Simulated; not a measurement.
Starting structure for H2O on the 1x1 (10-10) surface of wurtzite ZnO (cut with top plane O + Zn), one in a 2x1 cell, started at the site 'top Zn #2'.

Host crystal: wurtzite ZnO, with a band gap (PBE, scalar-relativistic without spin-orbit coupling).

```
CELL_PARAMETERS angstrom
      6.55898     0.00000     0.00000
      0.00000     5.29379     0.00000
      0.00000     0.00000    28.50000
ATOMIC_POSITIONS crystal
  O  0.25000 0.37743 0.33452
  O  0.75000 0.37743 0.33452
  Zn 0.25000 0.03125 0.34633
  Zn 0.75000 0.03125 0.34633
  O  0.00000 0.87215 0.36753
  O  0.50000 0.87215 0.36753
  Zn 0.00000 0.49479 0.36289
  Zn 0.50000 0.49479 0.36289
  O  0.00000 0.37176 0.43285
  O  0.50000 0.37176 0.43285
  Zn 0.00000 0.99599 0.43628
  Zn 0.50000 0.99599 0.43628
  O  0.25000 0.87015 0.46746
  O  0.75000 0.87015 0.46746
  Zn 0.25000 0.49048 0.46515
  Zn 0.75000 0.49048 0.46515
  O  0.25000 0.37015 0.53254
  O  0.75000 0.37015 0.53254
  Zn 0.25000 0.99048 0.53485
  Zn 0.75000 0.99048 0.53485
  O  0.00000 0.87176 0.56715
  O  0.50000 0.87176 0.56715
  Zn 0.00000 0.49599 0.56372
  Zn 0.50000 0.49599 0.56372
  O  0.00000 0.37215 0.63247
  O  0.50000 0.37215 0.63247
  Zn 0.00000 0.99479 0.63711
  Zn 0.50000 0.99479 0.63711
  O  0.25000 0.87743 0.66548
  O  0.75000 0.87743 0.66548
  Zn 0.25000 0.53125 0.65367
  Zn 0.75000 0.53125 0.65367
  O  0.50000 0.99479 0.71952
  H  0.59148 0.14024 0.72478
  H  0.59148 0.84933 0.72478
```

Computed with PBE (plane waves to 420 eV, PAW).

Model: 35-atom slab, 9.4 Å thick at the start under the adsorbate (thin: gaps and levels are the slab's own), 3x4x1 mesh, Fermi-Dirac 0.01 eV, dipole correction, 16 atoms held, the rest relaxed; no symmetry held; no spin, no spin-orbit, no U, no dispersion correction. Held atoms (counted from 1): 1, 2, 3, 4, 5, 6, 7, 8, 9, 10, 11, 12, 13, 14, 15, 16.

Which atoms move most when this structure relaxes, how far, and what energy is gained?

the energy falls by 1.94 eV. At the end it is bonded to Zn. In PBE it is, or lies within 0.03 eV of, the lowest of the starts that converged. Moves over a fifth of the largest (Å, atoms counted from 1):

| atom | Δx | Δy | Δz |
|---|---|---|---|
| O33 | 1.58 | 1.38 | 0.05 |
| H34 | 1.74 | 0.64 | 0.51 |
| H35 | 1.02 | 1.22 | -0.60 |

Path of the relaxation:

```json
[
 {"step": "1", "E − E_final (eV)": "1.939"},
 {"step": "4", "E − E_final (eV)": "1.024"},
 {"step": "7", "E − E_final (eV)": "0.754"},
 {"step": "10", "E − E_final (eV)": "0.570"},
 {"step": "14", "E − E_final (eV)": "0.153"},
 {"step": "17", "E − E_final (eV)": "0.032"},
 {"step": "21", "E − E_final (eV)": "0.002"},
 {"step": "24", "E − E_final (eV)": "0.000"}
]
```
